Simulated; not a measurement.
```
Ge
1.0
    4.02076     0.00000     0.00000
   -2.01038     3.48208     0.00000
    0.00000     0.00000    22.71000
Ge
4
Cartesian
  0.00000   2.32139   9.26864
  2.01038   1.16069  10.03374
  2.01038   1.16069  12.67626
  0.00000   0.00000  13.44136
```

Values marked by level come from PBE+D3(BJ) (plane waves to 420 eV, PAW); PBE (plane waves to 420 eV, PAW); r2SCAN (plane waves to 500 eV, PAW). Geometries and values that name no level are of the first. Scalar-relativistic, without spin–orbit coupling. Its k-point mesh 12×12×1, Fermi–Dirac width 0.05 eV. A dipole correction is on.

Task: Name the layers and their stacking, and give its binding.

Result: 2 layers of germanene, started at parallel, shifted by (1/3,2/3) (facing Ge atop Ge, held by symmetry; germanene a predicted or substrate-bound sheet, here free).
The step of the vacuum level across the stack (top less bottom) comes out as 0.00 eV, the interaction energy of the frozen layers comes out as -49.8 meV/Å² and the interaction energy without the D3 term at this geometry is -32.3 meV/Å². The interaction energy at r2SCAN, without a dispersion term, at this geometry is -42.4 meV/Å², the spacing and interaction energy when relaxed at plain PBE is 2.7 Å and -33.1 meV/Å² and the work functions of the lower and upper faces is 4.58 and 4.58 eV.
